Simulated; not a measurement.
**What Be on a Zn site, symmetric start does to ZnS**

Start from a 16-atom supercell of ZnS in the zinc blende structure (space group F-43m, No. 216; a = 5.389 Å) at its relaxed geometry.

Now apply this change: one Zn atom is replaced by Be, atoms relaxed at fixed cell.

Level of theory: DFT with r2SCAN, PAW potentials and a 500 eV plane-wave cutoff, no spin-orbit coupling. Settings: 4×4×4 k-points, 0.01 eV Fermi–Dirac smearing.

```csv
quantity,base,changed,shift
pressure,0.0 GPa,-2.6 GPa,-2.6 GPa
largest displacement of a host atom from its site in the perfect cell,–,0.13 Å,–
mean distance from the defect site to its nearest host atoms,2.33 Å,2.21 Å,-0.12 Å
```

Other magnetic orders, which the real material may have, were not ruled out. The cell is small, so the values are those of an ordered compound at a high defect concentration; dilute-limit values will differ. The defect started on the symmetric site and kept its symmetry, so it may sit on a saddle. Starting moments died away, wholly or in part, for Be on a Zn site; another magnetic solution may exist. The defect cell is spin-polarised and ends with 0.0 μB.
